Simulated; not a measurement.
BeTe under load (space group R3m), the program with PBEsol with spin-orbit coupling, rigid bands. Condition of this run: uniaxial stress along [111] of -2 GPa (compression positive) (the target of the relaxation). Band gap 1.50 eV, N_c = 2.49e19 cm⁻³ and N_v = 5.61e18 cm⁻³ at 300 K, direction-averaged conductivity masses of 0.367 mₑ (electrons) and 0.344 mₑ (holes). Take k_BT = 0.02585 eV.

### Question
What thermal injection velocity √(2k_BT/πm) do the direction-averaged masses give for a ballistic channel?

### Answer
8.88e6 cm/s for electrons and 9.17e6 cm/s for holes, a ratio of √(m_h/m_e) = 0.968, for dilute carriers. This is an estimate: the stress makes the hole mass strongly anisotropic, with holes heavier along [111] than across it, so a real channel's velocity depends on its direction.

### Question
Find the intrinsic carrier density and the intrinsic Fermi level.

### Answer
n_i = √(N_c N_v) exp(−E_g/2k_BT) = 1.18e19 × exp(−29.01) = 3.0e6 cm⁻³. The level lies (k_BT/2) ln(N_v/N_c) = -19 meV from mid-gap (positive towards the conduction band). Each 0.1 eV added to the gap lowers n_i by a factor of 6.9.

### Question
What built-in voltage has an abrupt junction with N_A = 1e16 and N_D = 1e18 cm⁻³, all dopants ionised?

### Answer
V_bi = E_g/e − (k_BT/e) ln(N_c N_v/(N_A N_D)) = 1.50 − 0.02585 × 9.54 = 1.25 V, for the computed gap.

Rigid bands with the computed gap; masses take one relaxation time for all states.
